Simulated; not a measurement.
BeS: band gap against strain

BeS (zinc blende, F-43m, 14.156 Å³/atom at rest, cube axes along x, y and z) under an engineering shear γ in the xy plane. PBEsol in a plane-wave DFT program (PAW, default set), 420 eV, 12×12×12 Γ-centred mesh, Fermi-Dirac smearing 0.05 eV; ions are relaxed within the symmetry of each cell. Gaps are the smallest over the k-mesh and a band path, without spin-orbit coupling; in all rows the valence edge lies at Γ and the conduction edge at about 1.3 Å⁻¹ from Γ.

Here s stands for strain and Eg for gap.

| strain (%) | gap (eV) |
|---|---|
| 0.00 | 2.91 |
| 0.58 | 2.88 |
| 1.14 | 2.86 |
| 1.72 | 2.83 |
| 4.00 | ? |

Question: Fit Eg against s with a straight line, and predict the withheld value at s = 4.00.

Answer: Means: s 0.86000, Eg 2.870. About the means, the sum of products is -0.074400 and the sum of squares of s is 1.6360; the slope is their ratio. Least squares gives Eg = 2.909 - 0.0455·s. Residuals (row less fit): 0.001, -0.003, 0.003, -0.001; standard error 0.003 (degrees of freedom: 2). Over these rows the gap moves by -4.5 ± 0.2 eV per unit strain. At the withheld row, Eg = 2.909 - 0.0455 × 4.00 = 2.727 eV. The calculation gives 2.69 eV, 0.037 eV below the prediction (16.8 % of the range of Eg with the withheld row included). The row lies outside the fitted rows, so this is an extrapolation. The fitted rows scatter only by rounding.

One order more, fitted to all 8 runs of the series, follows each within 0.01, so the miss is the next term of a smooth law. Rows are the converged runs of the series near zero and its far end; series whose fitted rows scatter by over a few per cent of the range, as at a crossing or softening among them, aren't shown in this form. Most that stay on the fit to the last digits aren't either.
